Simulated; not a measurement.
The parent structure is LiCl in the rock salt structure (space group Fm-3m, No. 225).

```yaml
crystal:
  lattice:
    - [0.00000, 2.57519, 2.57519]
    - [2.57519, 0.00000, 2.57519]
    - [2.57519, 2.57519, 0.00000]
  atoms:
    - { symbol: Li, position: [0.00000, 0.00000, 0.00000] }
    - { symbol: Cl, position: [0.50000, 0.50000, 0.50000] }
```

Cartesian axes are those of the cell as printed.

Method: PBE (PAW, no SOC).

Base values:

Band gap: 6.26 eV

Now apply this change: tensile biaxial strain of 2.50 % in the plane normal to [111], as in epitaxy on a mismatched substrate; the out-of-plane cell vector and the atoms relax.

Question: How does this affect the band gap, energy relative to the base and ratio −ε⊥/ε∥?

Answer: The band gap shrinks by 0.343 eV to 5.91 eV; the energy grows by 4.6 meV/atom; the ratio −ε⊥/ε∥ is 0.47.

No phonon test of stability was made.
